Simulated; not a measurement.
A computed series for InAs: response to strain

Take InAs in the zinc blende structure (space group F-43m, No. 216; a = 6.026 Å) as the base.

Strains are applied to the cell and any free atomic positions relax.

All numbers come from LDA (PAW, no spin-orbit coupling).

Candidates:
(a) isotropic strain +1.00 %
(b) isotropic strain +2.50 %
(c) isotropic strain −0.50 %

Notes on the quantities. energy relative to the base: free energy F.

### Question
Order them by energy relative to the base, lowest first.

### Answer
(c) isotropic strain −0.50 % (+1.2 meV/atom), (a) isotropic strain +1.00 % (+4.5 meV/atom), (b) isotropic strain +2.50 % (+26 meV/atom)

LDA gives the unstrained base no gap, though real InAs is a semiconductor. All runs use a 10 × 10 × 10 k-mesh. No phonon test of stability was made. The final runs are not spin-polarised.
